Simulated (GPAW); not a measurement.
# A self-consistent single point of Ti3Os (Fm-3m, 4 atoms in the cell) with GPAW

Computed with PBEsol, GPAW PAW datasets PBEsol (made by gpaw-setup) (plane waves; GPAW 25.7.0).

The input file:

```python
from ase import Atoms
from ase.units import GPa
from gpaw import GPAW

atoms = Atoms(['Ti', 'Ti', 'Ti', 'Os'],
              cell=[[0.000000, 3.158970, 3.158970],
                    [3.158970, 0.000000, 3.158970],
                    [3.158970, 3.158970, 0.000000]],
              scaled_positions=[[0.250000, 0.250000, 0.250000],
                                [0.750000, 0.750000, 0.750000],
                                [0.500000, 0.500000, 0.500000],
                                [0.000000, 0.000000, 0.000000]],
              pbc=True)

atoms.set_initial_magnetic_moments([1.0, 1.0, 1.0, 1.0])

calc = GPAW(spinpol=True,
            mode={'name': 'pw', 'ecut': 800},
            xc='PBEsol',
            kpts={'size': (8, 8, 8), 'gamma': True},
            occupations={'name': 'methfessel-paxton', 'width': 0.272, 'order': 0},
            nbands=-10,
            symmetry={'symmorphic': False, 'tolerance': 0.0005},
            maxiter=100,
            txt='-')

atoms.calc = calc

energy = atoms.get_potential_energy()
print('Energy (eV):', round(energy, 6))
forces = atoms.get_forces()
print('Forces (eV/Ang):')
print(forces.round(5))
stress = atoms.get_stress()
print('Stress (GPa, Voigt):', (stress / GPa).round(4))
```

Output (repeated stretches shortened):

```
Input parameters:
  kpts: {gamma: True,
         size: (8, 8, 8)}
  maxiter: 100
  mode: {ecut: 800,
         name: pw}
  nbands: -10
  occupations: {name: methfessel-paxton,
                order: 0,
                width: 0.272}
  spinpol: True
  symmetry: {symmorphic: False,
             tolerance: 0.0005}
  xc: PBEsol

species:
  Ti:
    name: Titanium
    Z: 22.0
    valence: 12
    core: 10
    charge: 0.0
    file: Ti.PBEsol.gz

    # Using partial waves for Ti as LCAO basis

  Os:
    name: Osmium
    Z: 76.0
    valence: 14
    core: 62
    charge: 0.0
    file: Os.PBEsol.gz

    # Using partial waves for Os as LCAO basis

Reference energy: -538382.969217  # eV

Spin-polarized calculation.
Initial magnetic moment: 4.000000

Convergence criteria:
 Maximum [total energy] change in last 3 cyles: 0.0005 eV / valence electron
 Maximum integral of absolute [dens]ity change: 0.0001 electrons / valence electron
 Maximum integral of absolute [eigenst]ate change: 4e-08 eV^2 / valence electron
 Maximum number of scf [iter]ations: 100

Symmetries present (total): 48
Symmetries with fractional translations: 0
512 k-points: 8 x 8 x 8 Monkhorst-Pack grid + [1/16,1/16,1/16]
29 k-points in the irreducible part of the Brillouin zone
       k-points in crystal coordinates                weights
   0:     0.00000000    0.00000000    0.00000000          1/512
   1:     0.12500000    0.12500000    0.00000000          6/512
   2:     0.12500000    0.12500000    0.12500000          8/512
   [... 7 lines left out ...]
          ...
  28:     0.50000000    0.50000000    0.50000000          4/512

Wave functions: Plane wave expansion
  Cutoff energy: 800.000 eV
  Number of coefficients (min, max): 3214, 3287
  Pulay-stress correction: 0.000000 eV/Ang^3 (de/decut=0.000000)

Occupation numbers: Methfessel-Paxton:
  width: 0.2720  # eV
  order: 0

Eigensolver

Densities:
  Coarse grid: 30*30*30 grid
  Fine grid: 60*60*60 grid
  Total Charge: 0.000000

Density mixing:
  Method: difference
  Backend: pulay
  Linear mixing parameter: 0.05
  old densities: 5
  Damping of long wavelength oscillations: 50

Hamiltonian:
  XC and Coulomb potentials evaluated on a 60*60*60 grid
  External potential:
    NoExternalPotential

XC parameters: PBEsol with 2 nearest neighbor stencil

Number of atoms: 4
Number of atomic orbitals: 51
Number of bands in calculation: 37
Number of valence electrons: 50
Bands to converge: occupied

Density initialized from atomic densities
  37 bands from LCAO basis set

Atomic positions and initial magnetic moments

Positions:
   0 Ti     1.579485    1.579485    1.579485    ( 0.0000,  0.0000,  1.0000)
   1 Ti     4.738455    4.738455    4.738455    ( 0.0000,  0.0000,  1.0000)
   2 Ti     3.158970    3.158970    3.158970    ( 0.0000,  0.0000,  1.0000)
   3 Os     0.000000    0.000000    0.000000    ( 0.0000,  0.0000,  1.0000)

Unit cell:
           periodic     x           y           z      points  spacing
  1. axis:    yes    0.000000    3.158970    3.158970    30     0.1216
  2. axis:    yes    3.158970    0.000000    3.158970    30     0.1216
  3. axis:    yes    3.158970    3.158970    0.000000    30     0.1216

  Lengths:   4.467458   4.467458   4.467458
  Angles:   60.000000  60.000000  60.000000

Effective grid spacing dv^(1/3) = 0.1327

     iter     time        total  log10-change:  magmom
                         energy   eigst   dens
iter:   1 --:--:--   -35.619953                   +4.0125
iter:   2 --:--:--   -35.774726   -0.87  -1.36    +2.5531
iter:   3 --:--:--   -35.255207   -0.34  -1.37    +1.3524
iter:   4 --:--:--   -35.012902   -1.89  -1.88    +1.3452
iter:   5 --:--:--   -35.351514   -1.28  -2.04    +1.3058
iter:   6 --:--:--   -35.261259   -2.45  -1.80    +1.3102
iter:   7 --:--:--   -35.016428   -1.29  -1.82    +1.3181
iter:   8 --:--:--   -35.021902   -2.33  -2.73    +1.3093
iter:   9 --:--:--   -35.022204c  -3.19  -3.01    +1.3030
iter:  10 --:--:--   -35.022084c  -3.86  -3.03    +1.2888
iter:  11 --:--:--   -35.023696c  -3.14  -3.04    +1.2649
iter:  12 --:--:--   -35.021306c  -3.30  -2.91    +1.2431
iter:  13 --:--:--   -35.021493c  -4.13  -3.11    +1.2551
iter:  14 --:--:--   -35.021454c  -5.40  -3.50    +1.2613
   [... 3 lines left out ...]
iter:  18 --:--:--   -35.017756c  -5.09  -3.49    +0.9907
iter:  19 --:--:--   -35.017682c  -5.57  -3.58    +0.9865
iter:  20 --:--:--   -35.017695c  -6.43  -3.61    +0.9858
iter:  21 --:--:--   -35.017574c  -5.43  -3.59    +0.9853
iter:  22 --:--:--   -35.017552c  -5.79  -3.98    +0.9853
iter:  23 --:--:--   -35.017578c  -6.56  -4.14c   +0.9851
iter:  24 --:--:--   -35.017563c  -7.27  -4.31c   +0.9844
iter:  25 --:--:--   -35.017611c  -6.68  -4.31c   +0.9888
iter:  26 --:--:--   -35.017734c  -6.52  -4.37c   +0.9972
iter:  27 --:--:--   -35.017794c  -6.57  -4.51c   +1.0000
iter:  28 --:--:--   -35.017784c  -7.68c -4.63c   +0.9995

Converged after 28 iterations.

Dipole moment: (0.000000, 0.000000, 0.000000) |e|*Ang

Total magnetic moment: (0.000000, 0.000000, 0.999487)
Local magnetic moments:
   0 Ti ( 0.000000,  0.000000,  0.136770)
   1 Ti ( 0.000000,  0.000000,  0.136770)
   2 Ti ( 0.000000,  0.000000,  0.392066)
   3 Os ( 0.000000,  0.000000, -0.050362)

Energy contributions relative to reference atoms: (reference = -538382.969217)

Kinetic:        +11.056171
Potential:      -12.524962
External:        +0.000000
XC:             -33.383131
Entropy (-ST):   -0.241724
Local:           -0.044999
SIC:             +0.000000
--------------------------
Free energy:    -35.138646
Extrapolated:   -35.017784

Spin contamination: 0.049824 electrons
Showing only first 2 kpts
                      Up                     Down
 Kpt  Band  Eigenvalues  Occupancy  Eigenvalues  Occupancy
  0    23      9.14376    1.00000      9.32853    0.99997
  0    24     10.41889    0.05205     10.79359    0.00018
  0    25     10.41889    0.05205     10.79359    0.00018
  0    26     10.41889    0.05205     10.79359    0.00018

  1    23      9.34616    0.99996      9.52445    0.99876
  1    24     10.40442    0.06056     10.78344    0.00022
  1    25     10.40442    0.06056     10.78344    0.00022
  1    26     10.47125    0.02888     10.82038    0.00010

Fermi level: 10.10629

No gap
No difference between direct/indirect transitions
Energy (eV): -35.017784

Forces in eV/Ang:
  0 Ti   -0.00000    0.00000    0.00000
  1 Ti    0.00000    0.00000   -0.00000
  2 Ti    0.00000   -0.00000   -0.00000
  3 Os    0.00000   -0.00000   -0.00000

Stress tensor:
     0.042710     0.000000     0.000000
     0.000000     0.042710     0.000000
     0.000000     0.000000     0.042710
Stress (GPa, Voigt): [6.8429 6.8429 6.8429 0.     0.     0.    ]
```

The run converged in 28 iterations. GPAW prints stress with tension positive.

The starting cell comes from a database of computed structures (which also holds hypothetical and non-ambient phases and stackings), without a prior relaxation at this level. Spin-orbit coupling is off. All four moments were started parallel, and the small one on Os ended opposite to those on Ti; other magnetic orders were not tried. With a pressure of about -7 GPa the cell is away from its equilibrium volume at this level.

Cost on one core of a shared machine: roughly 6 min.
